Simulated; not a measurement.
# A slab of composition MoS2 (6 atoms a cell, 9.1 Å from the lowest to the highest atom), a constructed model, named by its composition alone, at the in-plane lattice given

The numbers are results of PBE with D3(BJ) dispersion (plane waves to 420 eV, PAW), not measurements.

Set-up: 6 atoms; mesh 9x9x1; 0.025 eV smearing; dipole correction on; all atoms relaxed; start symmetry kept, larger cells not searched; no spin, no spin-orbit, no U.

End structure:

```xyz
6
Lattice="3.1630 0.0000 0.0000 -1.5815 2.7392 0.0000 0.0000 0.0000 63.0000" Properties=species:S:1:pos:R:3 pbc="T T T"
S      0.0000     0.0000     8.0001
Mo     1.5815     0.9131     9.5637
S      0.0000     0.0000    11.1252
S      1.5815     0.9131    14.0020
Mo     0.0000     1.8262    15.5622
S      1.5815     0.9131    17.1267
```

```json
{
  "gap_of_the_slab_on_its_k_mesh": "1.11 eV",
  "highest_filled_level_below_the_top_vacuum_level": "5.39 eV",
  "cost": "roughly 4 core-minutes"
}
```
